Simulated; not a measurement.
```xyz
28
Lattice="4.0776 0.0000 0.0000 0.0000 5.7506 0.0000 0.0000 0.0000 30.7805" Properties=species:S:1:pos:R:3 pbc="T T T"
Mg     0.0000    -0.0696    -0.0585
Se     2.0388     1.4572     0.0246
Mg     2.0388     2.8298     2.2059
Se     0.0000     4.3652     2.1704
Mg     0.0000    -0.0553     4.3809
Se     2.0388     1.4804     4.3991
Mg     2.0388     2.8230     6.5998
Se     0.0000     4.3583     6.5899
Mg     0.0000    -0.0552     8.7967
Se     2.0388     1.4804     8.8010
Mg     2.0388     2.8208    11.0040
Se     0.0000     4.3563    11.0021
Mg     0.0000    -0.0552    13.2072
Se     2.0388     1.4802    13.2072
Mg     2.0388     2.8208    15.4105
Se     0.0000     4.3563    15.4124
Mg     0.0000    -0.0552    17.6178
Se     2.0388     1.4804    17.6135
Mg     2.0388     2.8230    19.8146
Se     0.0000     4.3583    19.8246
Mg     0.0000    -0.0553    22.0335
Se     2.0388     1.4804    22.0154
Mg     2.0388     2.8298    24.2086
Se     0.0000     4.3652    24.2441
Mg     0.0000    -0.0696    26.4730
Se     2.0388     1.4572    26.3899
Cd     2.0388     2.9223    28.5975
S      0.0000     4.4517    28.5975
```

Level of theory: PBE (plane waves to 420 eV, PAW). No spin–orbit coupling; PBE gaps are too small against experiment. Its k-point mesh 6×4×1, Fermi–Dirac width 0.01 eV.

**Question.** This cell holds two materials in layers. Name them, and give its gap.

**Answer.** A (110) superlattice of 13 layers of MgSe and 1 of CdS (both in the zinc blende type), in-plane lattice that of Ge; the cell holds Mg13Se13Cd1S1 (MgSe and CdS held in this type, which need not be the stable form); the substrate's cell, relaxed on its own mesh, departs from cubic by 0.3 %.
| Property | Value |
|---|---|
| strain of bulk MgSe held on this lattice, in plane and along the normal | -3.81 and -4.08 %, then +3.93 % |
| strain of bulk CdS held on this lattice, in plane and along the normal | -2.68 and -2.95 %, then +2.86 % |
| PBE gap of the superlattice over the mesh and listed points off it | 2.26 eV |
